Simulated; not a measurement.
# The (320) surface of silicon in its 1x1 cell, relaxed from an ideal cut (the real face may reconstruct), outermost plane spacing 0.38 Å in the ideal cut (in the relaxation 2 Si–Si bonds formed)

Method: PBE (plane waves to 420 eV, PAW).

Model: 31-atom slab, 11.4 Å thick at the start, 5x3x1 mesh, Fermi-Dirac 0.025 eV, dipole correction, all atoms relaxed; no symmetry held; no spin, no spin-orbit, no U.

| Item | Value |
|---|---|
| surface energy (mean of both faces) | 91 meV/Å² |
| surface energy before relaxation | 1.97 J/m² |
| ionisation potential (bulk valence edge below the top vacuum level) | 4.80 eV |
| electron affinity (the ionisation potential less the bulk band gap) | 4.19 eV |
| gap of the slab on its k-mesh | 0.22 eV |
| highest filled level below the top vacuum level | 5.00 eV |
| energy released by relaxation | 3.51 eV |
| cost | about 10 core-minutes (a rough figure) |
